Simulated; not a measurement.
Take Be in the hcp (Mg type) structure (space group P6_3/mmc, No. 194; a = 2.2617 Å, c = 3.5692 Å; relaxed with 0.1 eV smearing) as the base.

Structures relaxed with plane-wave PAW DFT at the r2SCAN level (unnamed code 500 eV), no SOC.

Base:

Simulated powder pattern, Mo Kα, λ = 0.71073 Å (kinematic, ideal powder, no thermal factors, no anomalous dispersion; the 14 strongest lines at most, above 2 %, up to 2θ = 40°):

| 2θ (°) | I/Imax (%) | hkl |
|---|---|---|
| 20.91 | 25 | (100) |
| 22.97 | 25 | (002) |
| 23.89 | 100 | (101) |
| 31.26 | 16 | (102) |
| 36.63 | 19 | (110) |

One thing is altered: every lattice vector is stretched by 3.04 %; the atoms relax in the strained cell.

Predict the new powder pattern.


Simulated powder pattern, Mo Kα, λ = 0.71073 Å (kinematic, ideal powder, no thermal factors, no anomalous dispersion; the 14 strongest lines at most, above 2 %, up to 2θ = 40°):

| 2θ (°) | d (Å) | I/Imax (%) | hkl |
|---|---|---|---|
| 20.28 | 2.018 | 25 | (100) |
| 22.29 | 1.839 | 25 | (002) |
| 23.17 | 1.769 | 100 | (101) |
| 30.31 | 1.359 | 16 | (102) |
| 35.51 | 1.165 | 19 | (110) |
| 39.65 | 1.048 | 21 | (103) |

The indices refer to the base's conventional cell; one index is shown for lines that coincide.

Stability against distortions was not tested.
